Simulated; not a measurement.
A (111) superlattice of 10 double layers of GaP and 8 of InP (both in the zinc blende type), in-plane lattice that of GaP; the cell holds Ga10P18In8. The layers are 31.8 Å (GaP) and 28.8 Å (InP) thick, and the averaged potential energy of an electron has a slope of +1.0 MV/cm × e in GaP.

These are PBE (plane waves to 420 eV, PAW) values and carry that method's errors. No spin–orbit coupling. Its k-point mesh 9×9×1, Fermi–Dirac width 0.01 eV.

Problem. What slope does periodicity ask of InP, and what drop builds up across GaP?

Solution. The potential must return over a period, so the slope in InP is −(+1.0) × 31.8 / 28.8 = -1.1 MV/cm × e if the steps at the two interfaces cancel; the supercell shows -1.0. The drop across GaP is 0.32 eV.
